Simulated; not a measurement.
Consider the surface energy of the Pd(111) slab, the mean of its two faces. Reaction: 16 Pd (fcc) → cell A.

A: a slab of Pd (fcc, Fm-3m) cut along (111), 16 atoms, hexagonal cell of 2.79 Å (6.7 Å²), symmetry P-3m1, 34.2 Å thick under 16 Å of vacuum, in-plane vectors held at the crystal's; planes from bottom to top: Pd × 16; all atoms within 0.5 Å of the crystal's sites, so no reconstruction; spin state with PBE: run without spin.

Method: PAW, neutral cells at 0 K with nuclei at rest, on structures from PBE. The program runs with its default PAW set. Other levels take these structures. The lattices are those relaxed with PBE, so at other levels the solids can be strained, which can shift their values. A dispersion term was computed beside PBE (D3(BJ)) and r2SCAN (D4) only, and is taken off here.

Measured surface energy, not of this face alone: 2.00 J/m² (liquid surface tension extrapolated to 0 K by a phenomenological method; average over faces; as tabulated in Patra and co-workers, 2017, arXiv:1702.08515). It is no value for one ideal face, so it sets the scale and ranks no level.

### Question
What do the levels (PBE, LDA, PBEsol, RPBE, r2SCAN) give beside the measured value?

### Answer
```json
[
 {"Method": "PBE", "computed (J/m²)": "1.33", "computed less measured": "-0.67"},
 {"Method": "LDA", "computed (J/m²)": "1.90", "computed less measured": "-0.10"},
 {"Method": "PBEsol", "computed (J/m²)": "1.70", "computed less measured": "-0.30"},
 {"Method": "RPBE", "computed (J/m²)": "1.08", "computed less measured": "-0.92"},
 {"Method": "r2SCAN", "computed (J/m²)": "1.55", "computed less measured": "-0.45"}
]
```

The levels span 0.82 J/m², from RPBE (1.08) to LDA (1.90).
